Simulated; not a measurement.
Consider a (10-10) superlattice of 3 layers of CdS and 1 of CdSe (both in the wurtzite type), in-plane lattice that of CdSe; the cell holds Cd8S6Se2.

Computed with PBE (plane waves to 420 eV, PAW). Scalar-relativistic, without spin–orbit coupling; PBE gaps are too small against experiment. Its k-point mesh 6×4×2, Fermi–Dirac width 0.01 eV.

Problem. Predict its period and gap.

Solution. 
* **period**: 14.20 Å
* **in-plane lattice vector**: 4.383 Å
* **strain of bulk CdS held on this lattice, in plane and along the normal**: +4.45 and +4.77 %, then -4.52 %
* **PBE gap of the superlattice over the mesh and listed points off it**: 0.71 eV
